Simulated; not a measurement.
The (21-30) surface of hcp Be in its 1x1 cell, outermost plane spacing 0.25 Å in the ideal cut

Calculation: PBE (plane waves to 420 eV, PAW).

Slab: 30 atoms, 10.6 Å thick at the start; k 11x7x1, smearing 0.1 eV, dipole-corrected; all atoms relaxed; held to the start's symmetry, so lower structures may exist; no spin, no spin-orbit, no U.

```yaml
surface energy (mean of both faces): 2.08 J/m²
surface_energy_before_relaxation: 2.19 J/m²
work_function_of_the_top_face: 4.22 eV
energy_released_by_relaxation: 0.29 eV
cost: roughly 2.1 core-minutes
```
